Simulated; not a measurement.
Input:

```yaml
crystal:
  lattice:
    - [-1.88479, 1.88479, 4.77659]
    - [1.88479, -1.88479, 4.77659]
    - [1.88479, 1.88479, -4.77659]
  atoms:
    - { symbol: Ti, position: [0.00000, 0.00000, 0.00000] }
    - { symbol: Ti, position: [0.75000, 0.25000, 0.50000] }
    - { symbol: O, position: [0.95751, 0.45751, 0.50000] }
    - { symbol: O, position: [0.20751, 0.20751, 0.00000] }
    - { symbol: O, position: [0.79249, 0.79249, 0.00000] }
    - { symbol: O, position: [0.54249, 0.04249, 0.50000] }
```

All values below come from r2SCAN, rigid bands (plane waves, PAW, scalar-relativistic). Condition of this run: functional r2SCAN on the same cell. How the cell was made: cell and atoms relaxed with PBEsol.

Task: Predict the hole conductivity mass (n e² τ/σ) at 300 K, by direction if it differs.

Result: 2.2 (x), 2.2 (y), 1.22 (z) mₑ.

Task: Predict the electron conductivity mass (n e² τ/σ) at 300 K, by direction if it differs.

Result: 0.46 (x), 0.46 (y), 4.2 (z) mₑ.

Task: And the band gap?

Result: 2.54 eV at this level; semilocal functionals usually fall short of the measured gap.

Rigid bands, one relaxation time for all states, no polarons. Spin-orbit coupling is left out; where it splits the top of the valence band it changes the hole mass and lowers the gap by about a third of the splitting. Geometry: cell and atoms relaxed with PBEsol.

TiO2 (I4_1/amd) is not the form stable at room temperature and pressure; it is a metastable, high-pressure, high- or low-temperature or hypothetical form.
